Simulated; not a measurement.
Start from Ti in the hcp (Mg type) structure (space group P6_3/mmc, No. 194; a = 2.940 Å, c = 4.654 Å; relaxed with 0.1 eV smearing). Axes: x lies along a and z along c of the hexagonal cell.

Computed with PBE (plane waves to 420 eV, PAW, no SOC).

It is then changed as follows: uniaxial strain ε_zz = +4.51 %, all other strain components held at zero; the atoms relax in the strained cell.

How does this affect the stress and energy relative to the base?

The stress (xx, yy, zz, yz, xz, xy; compression positive) is (-3.0, -3.0, -7.5, 0.0, 0.0, 0.0) GPa; the energy goes up by 19 meV/atom.

Relaxations can't break the symmetry they start with, and stability was not tested. The cell may lie outside the range where this phase exists. No spin polarisation for Ti.

The program is a quantum-chemistry and plane-wave code.
